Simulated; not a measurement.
Structure of molten Ti₂₀O₃₈ (periodic cell): The frame is taken from the liquid, at a set temperature of 2600 K (mean kinetic temperature of the stretch 2563 K), run with the CHGNet potential and a short-range wall. O atoms were pushed apart under 1.9 Å during the dynamics, to hinder bonds among them. The volume is set by the preparation, not predicted. It is a model cell: composition and starting density were chosen by hand, and all elements were melted together. Formal charges leave 4 electrons over. Levels lie close to the Fermi energy in this frame, and no moments were tried. The stretch lasted under a few ps.

```
CELL_PARAMETERS angstrom
      8.93572     0.00000     0.00000
      0.00000     8.93572     0.00000
      0.00000     0.00000     8.93572
ATOMIC_POSITIONS crystal
  Ti 0.99870 0.65014 0.42908
  Ti 0.22279 0.67763 0.06588
  Ti 0.33815 0.50015 0.41038
  Ti 0.31523 0.17439 0.15232
  Ti 0.07454 0.49309 0.85734
  Ti 0.55913 0.71071 0.05424
  Ti 0.69561 0.00475 0.02555
  Ti 0.66373 0.92978 0.38748
  Ti 0.14502 0.79408 0.70749
  Ti 0.01379 0.04050 0.28340
  Ti 0.02522 0.09333 0.88716
  Ti 0.40960 0.95404 0.84359
  Ti 0.69194 0.71198 0.58496
  Ti 0.87584 0.70705 0.04746
  Ti 0.35875 0.19664 0.63159
  Ti 0.71988 0.36425 0.01314
  Ti 0.31905 0.90635 0.40824
  Ti 0.44763 0.53122 0.77661
  Ti 0.56473 0.24299 0.41340
  Ti 0.87167 0.19513 0.58790
  O  0.66083 0.89269 0.59402
  O  0.13537 0.48369 0.40636
  O  0.57119 0.37394 0.87888
  O  0.57973 0.84142 0.20155
  O  0.16667 0.94048 0.84804
  O  0.48893 0.05502 0.41169
  O  0.50055 0.09257 0.11222
  O  0.64205 0.34728 0.24893
  O  0.82009 0.97553 0.23409
  O  0.91995 0.06175 0.71216
  O  0.38206 0.52679 0.97686
  O  0.36332 0.32871 0.29771
  O  0.20996 0.98845 0.21128
  O  0.82848 0.17042 0.97954
  O  0.90038 0.90724 0.98575
  O  0.21951 0.04071 0.52477
  O  0.87070 0.50942 0.95652
  O  0.36368 0.80111 0.68999
  O  0.73495 0.16551 0.45379
  O  0.52265 0.13072 0.71370
  O  0.69655 0.60197 0.14145
  O  0.36198 0.69848 0.22407
  O  0.20613 0.55558 0.74439
  O  0.90117 0.34140 0.71772
  O  0.10863 0.79972 0.46010
  O  0.04011 0.72128 0.90250
  O  0.47390 0.40496 0.54888
  O  0.93813 0.67897 0.63514
  O  0.13464 0.49047 0.06479
  O  0.47905 0.77319 0.42992
  O  0.12824 0.16315 0.04587
  O  0.65021 0.59520 0.74923
  O  0.61814 0.85315 0.93402
  O  0.21583 0.25537 0.75296
  O  0.94934 0.18476 0.38249
  O  0.03637 0.70762 0.18198
  O  0.39727 0.80791 0.98276
  O  0.75799 0.71788 0.38687
```

The numbers are results of PBE, scalar-relativistic without spin-orbit coupling (plane waves to 420 eV, PAW), not measurements. Sampling: the zone centre alone; Fermi-Dirac width 0.1 eV; no spin polarisation. One k-point is coarse where levels lie close to the Fermi energy, as here: forces can move by some tenths of an eV/Å on a denser mesh.

Q: What static pressure (without the ions' kinetic part) does the frame have on this sampling and cutoff?

A: 3.96 GPa

Q: Predict the force on each atom.

A: 
| atom | Fx | Fy | Fz |
|---|---|---|---|
| Ti1 | -2.44 | -1.94 | -0.46 |
| Ti2 | 1.24 | -0.54 | 1.75 |
| Ti3 | -0.50 | 1.21 | -2.97 |
| Ti4 | 0.26 | -0.63 | -0.17 |
| Ti5 | -5.25 | -2.93 | 3.81 |
| Ti6 | -2.86 | -2.91 | 3.84 |
| Ti7 | 2.04 | 1.45 | 4.00 |
| Ti8 | -0.22 | -1.52 | -3.11 |
| Ti9 | -0.65 | -1.14 | 0.11 |
| Ti10 | -0.33 | -1.45 | -1.62 |
| Ti11 | -1.10 | -0.66 | 0.80 |
| Ti12 | -0.41 | -1.10 | -0.66 |
| Ti13 | 1.85 | -3.33 | -0.25 |
| Ti14 | 1.54 | 0.09 | 0.90 |
| Ti15 | -2.42 | 0.18 | -0.87 |
| Ti16 | -0.43 | 0.97 | 0.59 |
| Ti17 | 0.64 | -1.20 | -1.24 |
| Ti18 | 1.14 | -1.19 | 1.92 |
| Ti19 | -0.29 | 5.64 | -4.10 |
| Ti20 | 3.34 | 3.47 | 1.87 |
| O21 | 0.64 | 3.61 | 1.64 |
| O22 | -0.01 | 1.34 | 1.08 |
| O23 | 1.21 | -0.70 | 1.13 |
| O24 | 1.73 | 2.68 | 0.41 |
| O25 | 1.44 | 1.55 | -0.68 |
| O26 | -1.94 | -0.75 | -0.36 |
| O27 | -0.64 | 0.94 | -2.19 |
| O28 | 0.25 | -1.26 | -0.35 |
| O29 | -0.27 | 0.22 | 0.96 |
| O30 | 0.56 | -3.50 | 0.08 |
| O31 | 1.22 | 2.07 | -1.39 |
| O32 | -0.89 | -0.79 | -0.10 |
| O33 | 1.87 | -0.02 | 2.15 |
| O34 | -1.46 | 1.48 | 0.35 |
| O35 | -0.98 | 1.35 | -0.34 |
| O36 | 1.01 | 1.14 | 0.97 |
| O37 | -0.69 | -0.72 | -0.17 |
| O38 | -0.92 | 0.04 | 0.54 |
| O39 | -3.31 | -2.60 | 0.14 |
| O40 | -1.02 | -1.51 | 1.42 |
| O41 | 2.70 | -1.74 | -1.14 |
| O42 | -3.03 | -2.44 | -0.20 |
| O43 | 3.99 | 2.58 | -3.95 |
| O44 | 0.78 | 0.83 | -0.55 |
| O45 | 2.91 | 2.35 | 0.41 |
| O46 | 2.39 | -2.92 | -1.44 |
| O47 | -0.95 | -0.85 | 1.22 |
| O48 | -0.27 | -0.27 | -1.53 |
| O49 | 0.32 | -0.77 | -2.47 |
| O50 | -0.04 | -0.48 | 2.39 |
| O51 | 0.31 | 1.55 | 0.70 |
| O52 | -2.56 | 0.71 | -0.09 |
| O53 | 2.86 | 1.47 | -5.68 |
| O54 | 0.03 | -0.16 | 0.67 |
| O55 | 3.77 | 1.72 | 0.43 |
| O56 | -1.59 | 0.45 | 1.63 |
| O57 | -6.48 | 1.28 | -1.23 |
| O58 | 1.92 | -0.35 | 1.38 |
(forces in eV/Å)
